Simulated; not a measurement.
Co_Al in metastable zinc-blende AlN: one set of geometries, relaxed with PBE, evaluated (PAW, plane waves to 420 eV, 500 eV under r2SCAN) with PBE, r2SCAN.

Set-up: 64-site cell; 2×2×2 shifted k-points; start: the Al site; charged states image-corrected; no Hubbard U; r2SCAN was run only on the spin state lowest in PBE at each charge (at +1 low spin, with one unpaired electron; high spin, with five, lies only 0.08 eV higher in PBE and may be the lower one under r2SCAN, which would shift ε(+1/0) and the moment at +1); energies good to tenths of an eV; flagged in the runs: a doubtful potential alignment.

| quantity | PBE | r2SCAN |
|---|---|---|
| host gap (eV) | 3.31 | (withheld) |
| ε(+1/0) above the VBM (eV) | 0.77 | (withheld) |
| ε(0/−1) above the VBM (eV) | 1.84 | (withheld) |
| largest moment on one atom at charge +1 (μB) | 0.71 | (withheld) |
| neutral formation energy against fcc Al, hcp Co, ferromagnetic (eV) | 4.81 | (withheld) |
| largest moment on one atom at charge 0 (μB) | 2.48 | (withheld) |
| largest moment on one atom at charge −1 (μB) | 2.08 | (withheld) |

Q: Given the lower rungs, what does r2SCAN give?

A: 
- host gap (eV), r2SCAN: 3.92
- ε(+1/0) above the VBM (eV), r2SCAN: 0.43
- ε(0/−1) above the VBM (eV), r2SCAN: 1.99
- largest moment on one atom at charge +1 (μB), r2SCAN: 0.80
- neutral formation energy against fcc Al, hcp Co, ferromagnetic (eV), r2SCAN: 4.60
- largest moment on one atom at charge 0 (μB), r2SCAN: 2.65
- largest moment on one atom at charge −1 (μB), r2SCAN: 2.26

The program is an electronic-structure code.
